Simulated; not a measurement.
## WO3 (P4/nmm, No. 129; high-temperature phase)

Calculation: r²SCAN+rVV10 (PAW).

Run with plane-wave cutoff 560 eV, 6×6×8 k mesh (along the axes of the cell as run), Fermi–Dirac smearing 0.01 eV, no spin polarisation, scalar-relativistic PAW data made under PBE.

Cell (relaxed at this level):

```cif
data_O6W2
_chemical_formula_sum 'W2 O6'
_space_group_name_H-M_alt 'P4/nmm :1'
_space_group_IT_number 129
_space_group_name_Hall 'P 4ab 2ab -1ab'
_cell_length_a 5.29416
_cell_length_b 5.29416
_cell_length_c 3.94968
_cell_angle_alpha 90.000
_cell_angle_beta 90.000
_cell_angle_gamma 90.000
loop_
_space_group_symop_operation_xyz
  'x, y, z'
  '-y+1/2, x+1/2, z'
  '-x, -y, z'
  'y+1/2, -x+1/2, z'
  'x+1/2, -y+1/2, -z'
  '-y, -x, -z'
  '-x+1/2, y+1/2, -z'
  'y, x, -z'
  '-x+1/2, -y+1/2, -z'
  'y, -x, -z'
  'x+1/2, y+1/2, -z'
  '-y, x, -z'
  '-x, y, z'
  'y+1/2, x+1/2, z'
  'x, -y, z'
  '-y+1/2, -x+1/2, z'
loop_
_atom_site_label
_atom_site_type_symbol
_atom_site_symmetry_multiplicity
_atom_site_Wyckoff_symbol
_atom_site_fract_x
_atom_site_fract_y
_atom_site_fract_z
_atom_site_occupancy
W1 W 2 c 0.00000 0.50000 0.06997 1
O1 O 2 c 0.50000 0.00000 0.48950 1
O2 O 4 d 0.25000 0.25000 0.00000 1
```

```
Property                        Value
--------  ---------------------------
band gap  0.94 eV (on the SCF k mesh)
```

Note: held by symmetry at 0 K, a high-temperature phase can be a saddle point.

Spin–orbit coupling is not included.

Computed values are for the static lattice.

Cost on a shared machine: around 5 core-minutes (rough).

The program is an electronic-structure code.
